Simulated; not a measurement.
Cell and atoms of liquid or glassy (it is in mid-quench) In$_{9}$Ga$_{9}$Zn$_{9}$O$_{39}$W: The frame is taken from the quench, at a set temperature of 1667 K (mean kinetic temperature of the ramp that ends there 1895 K), run with the CHGNet potential and a short-range wall. O atoms were pushed apart under 1.9 Å during the dynamics, to hinder bonds among them. The volume is set by the preparation, not predicted. It is a model cell: composition and starting density were chosen by hand, and all elements were melted together. Levels lie close to the Fermi energy in this frame, and no moments were tried. The stretch lasted under a few ps.

```
Ga9In9WZn9O39
1.0
    9.47546     0.00000     0.00000
    0.00000     9.47546     0.00000
    0.00000     0.00000     9.47546
In Ga Zn O W
9 9 9 39 1
Direct
  0.65636   0.85821   0.11544
  0.27719   0.85806   0.91901
  0.76267   0.47253   0.15407
  0.68610   0.69060   0.71843
  0.30444   0.57264   0.63786
  0.95814   0.02363   0.90569
  0.08971   0.35436   0.88231
  0.03999   0.07696   0.53214
  0.36145   0.95989   0.33309
  0.70087   0.96354   0.51162
  0.91987   0.67983   0.95590
  0.42327   0.21136   0.61641
  0.93544   0.45840   0.55336
  0.00751   0.75323   0.63781
  0.46598   0.32300   0.17157
  0.63017   0.01825   0.83785
  0.45478   0.51589   0.90259
  0.77692   0.67718   0.39875
  0.65105   0.31122   0.47106
  0.98145   0.85217   0.24877
  0.37136   0.14272   0.92189
  0.07858   0.49519   0.22451
  0.78963   0.09226   0.27908
  0.22411   0.36166   0.45267
  0.37539   0.93070   0.66085
  0.16703   0.15321   0.17606
  0.72342   0.36117   0.81054
  0.48940   0.95646   0.96356
  0.51608   0.16621   0.44648
  0.30805   0.38422   0.76579
  0.75064   0.17464   0.90016
  0.49206   0.18551   0.78417
  0.37160   0.12422   0.15720
  0.57383   0.55404   0.17889
  0.95645   0.94991   0.70322
  0.62197   0.68198   0.49316
  0.37185   0.73768   0.39104
  0.04249   0.82393   0.00129
  0.84012   0.71254   0.18026
  0.08506   0.58082   0.52159
  0.16137   0.08113   0.95033
  0.23192   0.08575   0.65530
  0.18578   0.65123   0.19605
  0.91956   0.49184   0.94935
  0.56227   0.93418   0.64038
  0.33755   0.62799   0.01956
  0.41595   0.84411   0.13972
  0.77023   0.38838   0.60720
  0.06245   0.30920   0.11597
  0.89488   0.50119   0.35195
  0.19853   0.76462   0.71427
  0.79797   0.10622   0.47205
  0.07180   0.25844   0.40907
  0.11735   0.99816   0.33347
  0.63320   0.94526   0.31334
  0.76074   0.84923   0.86211
  0.35793   0.45083   0.29454
  0.04592   0.36270   0.66996
  0.38397   0.39075   0.53789
  0.66145   0.53089   0.90390
  0.48685   0.33714   0.97744
  0.90374   0.83361   0.44482
  0.66293   0.30354   0.24921
  0.89040   0.01649   0.12518
  0.44437   0.69976   0.74241
  0.89909   0.62243   0.74022
  0.38689   0.64538   0.22676
```

Calculation: PBE, scalar-relativistic without spin-orbit coupling (plane waves to 420 eV, PAW). Sampling: the zone centre alone; Fermi-Dirac width 0.1 eV; no spin polarisation. One k-point is coarse where levels lie close to the Fermi energy, as here: forces can move by some tenths of an eV/Å on a denser mesh.

What static pressure (without the ions' kinetic part) does the frame have on this sampling and cutoff?

2.46 GPa

What forces act on the atoms?


```csv
atom,Fx,Fy,Fz
In1,0.04,-0.01,-0.97
In2,-0.99,-1.88,1.48
In3,2.46,-0.93,-1.33
In4,-2.15,-0.53,0.27
In5,-1.40,0.75,-0.23
In6,-1.73,-0.11,1.26
In7,0.77,-0.12,0.47
In8,-0.30,0.59,0.30
In9,0.62,1.67,-1.27
Ga10,-2.23,-2.90,-0.82
Ga11,0.33,1.48,-0.60
Ga12,-2.11,0.18,-1.38
Ga13,0.86,-0.14,-0.81
Ga14,1.19,0.79,-0.42
Ga15,0.66,-1.41,0.83
Ga16,0.30,1.39,-0.45
Ga17,-0.05,0.08,0.04
Ga18,2.82,-0.19,-2.22
Zn19,0.59,-0.20,-1.05
Zn20,1.22,0.97,-1.08
Zn21,-1.65,0.65,2.54
Zn22,-0.90,-1.72,0.04
Zn23,-0.06,1.43,-2.15
Zn24,-2.09,-0.78,-1.29
Zn25,-2.85,-0.72,-0.29
Zn26,-0.70,-0.41,0.34
Zn27,0.34,-1.04,0.34
O28,1.35,0.89,-2.82
O29,-1.50,-0.96,0.99
O30,-0.68,1.79,2.80
O31,0.93,-1.33,-0.95
O32,2.89,-1.31,-1.43
O33,-0.01,1.89,1.07
O34,-3.49,3.30,0.92
O35,0.22,-0.27,-1.98
O36,0.06,-0.11,1.65
O37,0.03,0.55,1.32
O38,0.66,-0.69,-0.76
O39,-1.64,-0.42,-0.62
O40,1.49,1.69,0.09
O41,1.89,0.44,0.18
O42,2.43,-0.35,-0.98
O43,0.36,0.76,1.87
O44,0.01,-1.32,2.40
O45,2.93,0.19,0.91
O46,1.29,-0.43,-1.67
O47,-0.88,-2.75,3.19
O48,-2.44,-0.09,0.51
O49,0.23,1.74,-0.84
O50,-1.29,0.63,-0.25
O51,-0.70,0.77,-0.10
O52,3.27,3.53,0.97
O53,-0.43,0.39,-0.37
O54,1.75,-0.97,-0.75
O55,-0.46,-0.52,0.60
O56,-0.89,0.14,1.60
O57,-0.19,-0.09,-1.63
O58,0.94,-2.16,1.83
O59,2.73,0.74,0.58
O60,-1.17,1.04,-1.18
O61,-0.97,-0.14,2.24
O62,-0.99,-1.35,1.44
O63,-0.35,-0.80,0.14
O64,-1.08,-0.42,0.62
O65,2.18,-0.92,1.09
O66,0.00,1.70,-1.17
W67,-1.47,-1.67,-3.06
```
(forces in eV/Å)
